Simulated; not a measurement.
Step by step: formation energy of HfS2 (CdI2 type, P-3m1) from the elements

Subject: the formation energy of HfS2 (CdI2 type, P-3m1) from the elements. Reaction: 2 S (Fddd) + Hf (hcp) → HfS2 (CdI2 type). The sign is products less reactants. The value is per atom of the solid.

HfS2 (CdI2 type, P-3m1), 3 atoms in the cell. Conventional cell: a = 3.606 Å, b = 3.606 Å, c = 5.770 Å, α = 90.00°, β = 90.00°, γ = 120.00°.

Method: PAW, neutral cells at 0 K with nuclei at rest, on structures from PBE+D3(BJ). The program runs with its default PAW set. Other levels take these structures. The lattices are those relaxed with PBE+D3(BJ), so at other levels the solids can be strained, which adds to the spread. Larger cells are relaxed from a start prepared with the learned potential CHGNet, on a coarser mesh till forces fall under 0.03 eV/Å, which some starts already meet. Spin-orbit coupling is left out.

Total energies of the cells in eV, at zero smearing width. They compare only within one column; the weights balance every element.

| cell | atoms | weight | PBE+D3(BJ) | LDA |
|---|---|---|---|---|
| HfS2 (CdI2 type) | 3 | +16 | -17531.16428 | -17220.65543 |
| S (Fddd) | 32 | −1 | -28872.18943 | -27823.41661 |
| Hf (hcp) | 2 | −8 | -31443.63168 | -30953.67923 |

PBE+D3(BJ): 16 × (-17531.16428) − (-28872.18943) − 8 × (-31443.63168) = -77.386 eV; dividing by 48 atoms gives -1.61 eV/atom.

LDA: 16 × (-17220.65543) − (-27823.41661) − 8 × (-30953.67923) = -77.637 eV; dividing by 48 atoms gives -1.62 eV/atom.

What follows from the PBE+D3(BJ) value: A formula unit of HfS2 has 3 atoms, so it forms with -1.6122 × 3 = -4.837 eV, or -466.7 kJ/mol at 96.485 kJ/mol per eV.
